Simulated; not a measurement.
## The (30-31) surface of hcp Tl in its 1x1 cell, outermost plane spacing 0.51 Å in the ideal cut

All values below come from PBE (plane waves to 420 eV, PAW).

Model: 22-atom slab, 10.7 Å thick at the start, 11x3x1 mesh, Fermi-Dirac 0.1 eV, dipole correction, all atoms relaxed; held to the part of the start's symmetry that mesh and held atoms allow; no spin, no spin-orbit, no U.

```json
{
  "surface energy (mean of both faces)": "0.257 J/m²",
  "surface_energy_before_relaxation": "0.265 J/m²",
  "work_function_of_the_top_face": "3.54 eV",
  "energy_released_by_relaxation": "0.066 eV",
  "cost": "very roughly 30 core-minutes"
}
```
